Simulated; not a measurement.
## CdTe: energy against volume

CdTe (zinc blende, F-43m, 32.901 Å³/atom at rest, cube axes along x, y and z) under an equal strain ε along all three axes. LDA in a plane-wave DFT program (PAW, default set), 420 eV, 9×9×9 Γ-centred mesh, Fermi-Dirac smearing 0.05 eV; ions are relaxed within the symmetry of each cell.

Here V stands for volume and E for E less E0.

| volume (Å³/atom) | E less E0 (meV/atom) | pressure (GPa) |
|---|---|---|
| 30.028 | ? | ? |
| 30.966 | 18.44 | 3.24 |
| 31.442 | 10.17 | 2.33 |
| 31.924 | 4.43 | 1.50 |
| 32.410 | 1.08 | 0.72 |
| 32.901 | 0.00 | 0.00 |
| 33.397 | 1.04 | -0.67 |
| 33.898 | 4.11 | -1.28 |
| 34.404 | 9.08 | -1.85 |
| 34.915 | 15.84 | -2.38 |

The 9 complete rows are fitted with the third-order Birch-Murnaghan form, a cubic in V^(-2/3), E against V. With u = V^(-2/3) - 0.0974, the rows have u = 0.0040090, 0.0029829, 0.0019700, 0.0009741, -0.0000071, -0.0009738, -0.0019263, -0.0028647, -0.0037893. Least squares gives E = -0.004 + 14.2·u + 1125080·u² + 4710894·u³. Residuals (row less fit): 0.001, -0.004, 0.004, -0.002, 0.004, -0.005, 0.000, 0.002, -0.001; standard error 0.004 (degrees of freedom: 5). Its minimum lies at u = -0.0000063, so V0 = (0.0973937)^(-3/2) = 32.90. There d²E/du² = 2250000 and d³E/du³ = 2.827e7, so B0 = (4/9) × 32.90^(-7/3) × 2250000 × 0.160218 = 46.2 GPa (the last factor turns the table's units into GPa).

What does the fit predict for E at V = 30.028, and how far is the calculated value from it?

u = 0.0061100, so E = -0.004 + 14.2 × 0.0061100 + 1125080 × 0.0061100² + 4710894 × 0.0061100³ = 43.159 meV/atom. The calculation gives 43.14 meV/atom, 0.019 meV/atom below the prediction (0.0 % of the range of E in the table). The row lies outside the fitted rows, so this is an extrapolation. The fitted rows scatter only by rounding.

Other structures, which can take over under pressure, weren't tried. Rows are the converged runs of the series near zero and its far end; series whose fitted rows scatter by over a few per cent of the range, as at a crossing or softening among them, aren't shown in this form.
